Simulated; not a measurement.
A geometry from early in the relaxation of a constructed model of the (110) surface of bcc W, a cell of two sites (a+b, b-a) surface alloy, Al on one W site of the top plane (bottom of the slab: a bare face, its two planes held).

```yaml
crystal:
  lattice:
    - [1.83845, 2.59996, 0.00000]
    - [-3.67690, 2.59996, 0.00000]
    - [0.00000, 0.00000, 27.50000]
  atoms:
    - { symbol: W, position: [0.50000, 0.00000, 0.29754] }
    - { symbol: W, position: [0.00000, 0.50000, 0.29754] }
    - { symbol: W, position: [0.00000, 0.00000, 0.37942] }
    - { symbol: W, position: [0.50000, 0.50000, 0.37942] }
    - { symbol: W, position: [0.50000, 0.00000, 0.46130] }
    - { symbol: W, position: [0.00000, 0.50000, 0.46130] }
    - { symbol: W, position: [0.00000, 0.00000, 0.54318] }
    - { symbol: W, position: [0.50000, 0.50000, 0.54318] }
    - { symbol: W, position: [0.50000, 0.00000, 0.62505] }
    - { symbol: W, position: [0.00000, 0.50000, 0.62505] }
    - { symbol: Al, position: [0.00000, 0.00000, 0.70246] }
    - { symbol: W, position: [0.50000, 0.50000, 0.70246] }
```

Slab: 12 atoms, 11.1 Å thick at the start with caps and adatoms (thin: gaps and levels are the slab's own); k 12x8x1, smearing 0.1 eV, dipole-corrected; one frame; start symmetry kept, larger cells not searched; no spin, no spin-orbit, no U.

Q: Which of the free atoms feel forces over three tenths of the largest in PBE run with an electronic-structure code, and what are they? Held atoms (counted from 1): 1, 2, 3, 4.

A: 

```csv
atom,Fx (eV/Å),Fy,Fz
W9,0.00,0.00,-1.41
W10,0.00,0.00,0.86
Al11,0.00,0.00,0.75
```
